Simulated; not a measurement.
## Quick settings and what they miss: HgS (F-43m, 2 atoms in the cell)

Self-consistent single point.

```xyz
2
Lattice="0.0000 2.9768 2.9768 2.9768 0.0000 2.9768 2.9768 2.9768 0.0000" Properties=species:S:1:pos:R:3 pbc="T T T"
Hg     0.0000     0.0000     0.0000
S      1.4884     1.4884     1.4884
```

Level of theory: LDA (PW92), PAW files made with PBE (plane waves).

Base settings: basis.ecutwfc = 420 eV; kpoints.mp_grid.grid = 7 7 7; hamiltonian.xc = lda; hamiltonian.pseudopotentials = {kind: paw} (the program's default PAW files); scf.occupations.method = cold; scf.occupations.width = 0.1 eV.

Tight run (finer mesh or higher cutoff; not a proven limit): basis.ecutwfc: 420 eV → 590 eV; kpoints.mp_grid.grid: 7 7 7 → 10 10 10; scf.convergence.dr2_threshold: default (1e-07 eV) → 1e-09 eV. It gave Fermi level (on the code's own zero) 7.20 eV; pressure -4.08 GPa.

Quick runs, as changes from the base:
- A: the base itself
- B: basis.ecutwfc: 420 eV → 210 eV; kpoints.mp_grid.grid: 7 7 7 → 2 2 2
- C: basis.ecutwfc: 420 eV → 295 eV; kpoints.mp_grid.grid: 7 7 7 → 8 8 8
- D: basis.ecutwfc: 420 eV → 210 eV; kpoints.mp_grid.grid: 7 7 7 → 8 8 8; scf.occupations.method: cold → fermi_dirac; scf.occupations.width: 0.1 eV → 0.136 eV; scf.convergence.dr2_threshold: default (1e-07 eV) → 0.001 eV

Energies are extrapolated to zero smearing width, which holds to low order in the width alone.

The count of work is k-points × plane waves × bands × iterations; it is no time. 

Pressures in the table are the program's without its Pulay estimate, at a fixed set of plane waves; the tight run's value above holds the estimate.

The starting cell comes from a database of computed structures (which also holds hypothetical and non-ambient phases and stackings), without a prior relaxation at this level. Its lattice was rescaled by a random factor within 2.5 % of one. In the base run, with a pressure of about -4 GPa the cell is away from its equilibrium volume at this level. The run gives no clean gap (levels at the Fermi energy touch, overlap or are partly filled at this smearing), which alone does not show that the compound is a metal.

```
run  energy less tight (meV/atom)  pressure less tight (GPa)  count of work / tight
---  ----------------------------  -------------------------  ---------------------
A                             2.1                      -0.02                   0.20
B                          3874.3                    -105.50                  0.012
C                            77.1                      -4.55                   0.19
D                          3266.1                    -105.60                  0.089
```

Among the runs at the tight run's level, the energy misses run from 2.1 to 3874.3 meV/atom.

Left out of this page: 2 runs of the series unsound by tests on forces, stress, charge or solver warnings.

Keys are those of the program.
